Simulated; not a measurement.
System: 1T (CdI2-type) PtTe2. Method: r²SCAN+rVV10 (plane waves, PAW).

Numerical settings: plane-wave cutoff 600 eV, 12×12×8 k mesh (along the axes of the cell as run), Fermi–Dirac smearing 0.1 eV, finite displacements, scalar-relativistic PAW data made under PBE.

Computed at the level's own relaxed cell.

Harmonic phonon frequencies (cm⁻¹; i marks an imaginary mode):

| q point | frequencies |
|---|---|
| Γ | 0 0 0 108 108 154 165 170 170 |
| M | 83 84 103 116 117 153 154 166 173 |
| A | 35 35 45 123 123 151 169 175 175 |

No imaginary mode appears at these points.
